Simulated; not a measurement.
# A self-consistent single point of N2 (R3, 8 atoms in the cell) with the unnamed code

Level of theory: PBEsol, default PAW files made with PBE (plane waves; the unnamed code).

Input as run:

Unnamed-code input:
```yaml
crystal:
  lattice:
    - [5.786024, 0.000000, 0.000000]
    - [0.000000, 5.786024, 0.000000]
    - [0.000000, 0.000000, 5.786024]
  atoms:
    - { symbol: N, position_ang: [0.398593, 0.398593, 0.398593] }
    - { symbol: N, position_ang: [2.523285, 5.416297, 3.262739] }
    - { symbol: N, position_ang: [3.262739, 2.523285, 5.416297] }
    - { symbol: N, position_ang: [5.416297, 3.262739, 2.523285] }
    - { symbol: N, position_ang: [5.520677, 5.520677, 5.520677] }
    - { symbol: N, position_ang: [3.158359, 0.265347, 2.627665] }
    - { symbol: N, position_ang: [2.627665, 3.158359, 0.265347] }
    - { symbol: N, position_ang: [0.265347, 2.627665, 3.158359] }
basis:
  ecutwfc: 420.0
kpoints:
  mp_grid: { grid: [5, 5, 5] }
hamiltonian:
  xc: pbesol
  pseudopotentials: { kind: paw }
scf:
  occupations: { method: fixed }
output:
  forces: true
  eigenvalues: true
  stress: true
```

Log, with long lists cut:

```
WARN dft: RAYON_NUM_THREADS=1 ignored (pool sized by the plan → 1); use --threads N
Pseudopotentials: kind: paw
Pseudopotential: N, paw, valence charge 5
Crystal: 8 atoms, lattice volume = 193.705 Å³
Basis set: ecut = 420 eV, 3791 PW (Γ), exchange–correlation on 80×80×80 points (8 copies of the dense FFT grid, shifted against one another)
Bands: 28, of which v1, the nominal top of the filled ones, is band 20 counted from 1 (19 counted from 0)
Symmetry: 3 space group operations
Space group: R3 (ITA 146), of the structure as read, at distance tolerance 5.8e-5 Å
k-points: 23 of 125 (time reversal used)
PAW frozen core: N, regenerated for the run's functional, and the local potential with it
Initial density: superposition of atomic densities (neutral atoms: chi_scale 0, normalization atom), corrected by the library's trained network
Initial wavefunctions: pseudopotential atomic-orbital guess
Eigensolver: davidson
Functional: x = pbesol(κ = 0.804, μ = 0.12345679012345678), c = pbesol(β = 0.046)
SCF iter   1: F=—  HF=-3027.667420 eV  |F-HF|=—  |Δ(HF+E_count)|=         —  Δρ=6.44e-3  dr2=7.45e-2  ethr=1.77e-3  ⟨swp⟩=3.3  Hψ=2445  notcnv=0  defer=60
all-band conjugate gradients solve this SCF's bands
preconditioner: auto → Resta (q_TF=auto, 2.098 Å⁻¹)
SCF iter   2: F=—  HF=-3027.666063 eV  |F-HF|=—  |Δ(HF+E_count)|=   1.36e-3  Δρ=2.16e-3  dr2=9.32e-3  ethr=1.86e-4  ⟨swp⟩=3.0  Hψ=1253  notcnv=0  defer=138
SCF iter   3: F=—  HF=-3027.668439 eV  |F-HF|=—  |Δ(HF+E_count)|=   2.38e-3  Δρ=1.00e-3  dr2=1.79e-3  ethr=2.33e-5  ⟨swp⟩=2.0  Hψ=998  notcnv=0  defer=138
SCF iter   4: F=—  HF=-3027.668644 eV  |F-HF|=—  |Δ(HF+E_count)|=   2.05e-4  Δρ=6.18e-4  dr2=6.76e-4  ethr=4.48e-6  ⟨swp⟩=2.0  Hψ=1021  notcnv=0  defer=138
SCF iter   5: F=—  HF=-3027.668707 eV  |F-HF|=—  |Δ(HF+E_count)|=   6.30e-5  Δρ=2.68e-4  dr2=1.28e-4  ethr=1.69e-6  ⟨swp⟩=1.2  Hψ=588  notcnv=0  defer=60
SCF iter   6: F=—  HF=-3027.668723 eV  |F-HF|=—  |Δ(HF+E_count)|=   1.60e-5  Δρ=7.50e-5  dr2=1.06e-5  ethr=3.20e-7  ⟨swp⟩=3.0  Hψ=1180  notcnv=0  defer=60
SCF iter   7: F=—  HF=-3027.668564 eV  |F-HF|=—  |Δ(HF+E_count)|=   1.59e-4  Δρ=2.01e-5  dr2=4.49e-7  ethr=2.64e-8  ⟨swp⟩=2.8  Hψ=938  notcnv=0  defer=60
SCF iter   8: F=-3027.668565 eV  HF=-3027.668565 eV  |F-HF|=7.59e-10  |Δ(HF+E_count)|=   5.72e-7  Δρ=2.71e-6  dr2=8.90e-9  ethr=2.50e-10  ⟨swp⟩=8.7  Hψ=3042  notcnv=0
SCF 1 converged in 8 iterations: F = -3027.668565 eV  dr2 = 8.90e-9
SCF converged after 8 iterations
Free energy (F): -3027.668565 eV
Harris-Foulkes:  -3027.668565 eV  (|F-HF|=7.59e-10)
Internal energy: -3027.668565 eV  (E = F + TS)
E sigma→0 (E₀):  -3027.668565 eV
Fermi energy:    -5.881513 eV
--- Per-component energies (eV) ---
  E_band       = -432.187983
  E_kinetic    = 996.961132
  E_local      = -3041.493528  (includes V_loc(G=0)·N_el)
  E_nonlocal   = 384.017304
  E_hartree    = 978.923366
  E_xc         = -452.870900
  E_vxc        = -575.721750  (∫ρ·V_xc dr)
  E_paw        = -979.697269  (= ΣΔE_a)
  E_vpaw       = -153.801673  (= ΣTr[D̂ρ^β])
  E_aug_tail   = 0.000679  (compensation charges beyond the density's cutoff)
  E_ewald      = -913.734140
  E_core_change = 0.224791  (= ΣΔE_core)
  E_smearing   = -0.000000  (= −TS)
  E_closure    = 0.000000  (closes the sum)
  Σ components = -3027.668565   (vs F -3027.668565, Δ=0.00e0)
--- Forces (eV/Å), atoms counted from 1 ---
  atom   1  N     -3.49311406    -3.49311406    -3.49311406
  atom   2  N      0.03994165     0.03724600    -0.03886702
  atom   3  N     -0.03886702     0.03994165     0.03724600
  atom   4  N      0.03724600    -0.03886702     0.03994165
  atom   5  N      3.48389187     3.48389187     3.48389187
  atom   6  N     -0.03151535    -0.03051237     0.03292670
  atom   7  N      0.03292670    -0.03151535    -0.03051237
  atom   8  N     -0.03051237     0.03292670    -0.03151535
  max |Σ_I F_I| component: 2.58e-6 eV/Å
--- Stress (GPa, compression-positive) ---
       -1.752997      -1.897172      -1.897172
       -1.897172      -1.752997      -1.897172
       -1.897172      -1.897172      -1.752997
  P = ⅓ Tr σ = -1.7530 GPa (-17.530 kbar)
  The stress holds the Pulay correction. Without it, at fixed plane waves, as pw.x and ABINIT print it: P = -2.1387 GPa
--- Band table (eV; the first three rows and the last of 23) ---
  k-point 0: bands = ["-24.0022", "-23.9693", "-23.9693", "-23.2466", "-9.6693", "-9.3457", "-9.3457", "-9.2343", "-7.6161", "-7.5588", "-7.5588", "-7.4037", "-7.4037", "-7.3132", "-7.0294", "-7.0294", "-6.6530", "-5.9161", "-5.9161", "-5.8924", [...]
  k-point 1: bands = ["-23.9994", "-23.9722", "-23.9691", "-23.2467", "-9.6663", "-9.3460", "-9.3329", "-9.2434", "-7.6155", "-7.5674", "-7.5486", "-7.4350", "-7.4023", "-7.3492", "-7.0773", "-7.0417", "-6.5144", "-5.9519", "-5.9090", "-5.8906", [...]
  k-point 2: bands = ["-23.9929", "-23.9785", "-23.9690", "-23.2468", "-9.6614", "-9.3421", "-9.3093", "-9.2653", "-7.6229", "-7.5680", "-7.5378", "-7.4821", "-7.4082", "-7.3902", "-7.1197", "-7.0623", "-6.2750", "-6.0730", "-5.8985", "-5.8815", [...]
  k-point 22: bands = ["-23.9822", "-23.9790", "-23.9782", "-23.2468", "-9.6812", "-9.3419", "-9.3339", "-9.3219", "-7.6135", "-7.6063", "-7.5347", "-7.5072", "-7.3372", "-7.3136", "-7.0451", "-7.0227", "-6.1167", "-6.0709", "-6.0565", "-6.0244", [...]
```

The run converged in 8 iterations.

The starting cell comes from a database of computed structures (which also holds hypothetical and non-ambient phases and stackings), without a prior relaxation at this level. Its lattice was rescaled by up to half a per cent. One atom was moved a little off its site on purpose. Forces in this geometry exceed 1 eV/Å. The unnamed code's pressure includes its estimate of the finite-basis (Pulay) stress.
